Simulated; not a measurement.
## YN: isotropic strain +2.04 %

The reference is YN in the rock salt structure (space group Fm-3m, No. 225; a = 4.896 Å).

Perturbation: an isotropic linear strain of +2.04 %; the atoms relax in the strained cell.

Level of theory: r2SCAN (PAW, no SOC). k-mesh 12×12×12 (Γ-centred); smearing 0.05 eV (Fermi–Dirac).

| quantity | base | changed | shift |
|---|---|---|---|
| volume per atom | 14.67 Å³ | 15.58 Å³ | +0.916 Å³ |
| space group | Fm-3m (No. 225) | Fm-3m (No. 225) | – |
| shortest interatomic distance | 2.448 Å | 2.498 Å | +0.050 Å |
| energy relative to the base (free energy F) | 0 meV/atom | +27 meV/atom | +27 meV/atom |
| pressure | 0.00 GPa | -9.05 GPa | -9.05 GPa |
| band gap | 0.58 eV | 0.67 eV | +0.09 eV |
| gap character | indirect, Γ → X | indirect, Γ → X | – |
| mean gap deformation potential ΔEg/Δln V | – | +1.5 eV | – |
| width of the top valence band | 2.28 eV | 2.12 eV | -0.16 eV |
| electron mass | 1.3 mₑ along k, 0.15 mₑ across (at X) | 1.3 mₑ along k, 0.17 mₑ across (at X) | – |
| hole mass (degenerate bands, along [100]) | 0.17, 1.1, 1.1 mₑ (at Γ) | 0.17, 1.1, 1.1 mₑ (at Γ) | – |

Effective masses come from finite differences of ±0.01 Å⁻¹. Along k means along the line from Γ to the band edge. Stability against distortions was not tested.
